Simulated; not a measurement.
CaF₂ (Pnma, No. 62, 12 atoms in the cell; start mp-10464; a measured phase of this formula has another space group) was calculated with dielectric-dependent PBEsol hybrid (plane waves, PAW).

Settings: plane-wave cutoff 460 eV, 4×6×4 k mesh (along the axes of the cell as run), Fermi–Dirac smearing 0.01 eV, scalar-relativistic PAW data made under PBE.

Cell (relaxed with PBEsol):

```
CaF2
1.0
    5.90363     0.00000     0.00000
    0.00000     3.56397     0.00000
    0.00000     0.00000     6.95192
Ca F
4 8
Cartesian
  1.47879   0.89099   6.19810
  4.42484   2.67298   0.75382
  1.47302   2.67298   2.72214
  4.43060   0.89099   4.22978
  2.84313   0.89099   1.13173
  3.06050   2.67298   5.82019
  0.10868   2.67298   4.60769
  5.79494   0.89099   2.34423
  3.79053   2.67298   2.95008
  2.11310   0.89099   4.00184
  5.06491   0.89099   6.42604
  0.83872   2.67298   0.52588
```

### Question
What does this level give for the band gap?

### Answer

- band gap: 12.55 eV (on the SCF k mesh) (direct)

Note: cell and atoms aren't relaxed at this level (largest force component 0.03 eV/Å, pressure -2.0 GPa).

A start named mp-… is a Materials Project structure, which need not be a measured phase.
